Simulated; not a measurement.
The reference is BiRh in the NiAs type structure (space group P6_3/mmc, No. 194; relaxed with 0.1 eV smearing).

```
CELL_PARAMETERS angstrom
      4.11289     0.00000     0.00000
     -2.05645     3.56187     0.00000
      0.00000     0.00000     5.63617
ATOMIC_POSITIONS crystal
  Bi 0.33333 0.66667 0.25000
  Bi 0.66667 0.33333 0.75000
  Rh 0.00000 0.00000 0.50000
  Rh 0.00000 0.00000 0.00000
```

Cartesian axes are those of the cell as printed.

Method: PBEsol (PAW; 420 eV plane waves; no spin-orbit coupling).

For the base:

| Property | Result |
|---|---|
| Shortest interatomic distance | 2.761 Å |
| Pressure | 0.0 GPa |

Perturbation: uniaxial strain ε_zz = +3.41 %, all other strain components held at zero, atoms relaxed at fixed cell.

How does this affect the shortest interatomic distance?

The shortest interatomic distance grows by 0.025 Å, from 2.761 Å to 2.786 Å.

How does this affect the energy relative to the base?

The energy grows by 15 meV/atom.

Predict the new pressure.

The pressure (mean of the normal stresses, compression positive) goes from zero to -4.1 GPa.

No phonon test of stability was made. All final runs are without spin polarisation.
